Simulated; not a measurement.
## Carrier properties of CdSe under load (space group R3m)

```
CdSe
1.0
   -0.04631     3.03697     3.03697
    3.03697    -0.04631     3.03697
    3.03697     3.03697    -0.04631
Cd Se
1 1
Cartesian
  0.01009   0.01009   0.01009
  4.51063   4.51063   4.51063
```

All values below come from r2SCAN with spin-orbit coupling, rigid bands (plane waves, PAW). Condition of this run: uniaxial stress along [111] of 1 GPa (compression positive) (the target of the relaxation). Cell: cell and atoms relaxed with r2SCAN, then loaded as said.

```yaml
band_gap: 0.90 eV
electron conductivity mass (300 K, dilute): 0.104 mₑ
hole conductivity mass (300 K, dilute): 0.62 mₑ
effective density of states N_c (300 K): 7.8e17 cm⁻³
effective density of states N_v (300 K): 1.4e19 cm⁻³
density_of_states_mass_electrons: 0.099 mₑ
density_of_states_mass_holes: 0.66 mₑ
Seebeck coefficient, n-type 1e19 cm⁻³, 300 K: -67 μV/K
best n-type power factor at 300 K for τ = 10 fs (best axis; densities from 1e16 to 1e21 cm⁻³ tried, whether or not they can be reached): 1.20 μW/(cm·K²) at 3e18 cm⁻³
Seebeck coefficient, p-type 1e19 cm⁻³, 300 K: 285 μV/K
```

Rigid bands; masses and Seebeck coefficients take one relaxation time τ for all states and one kind of carrier; polarons and phonon drag are left out.
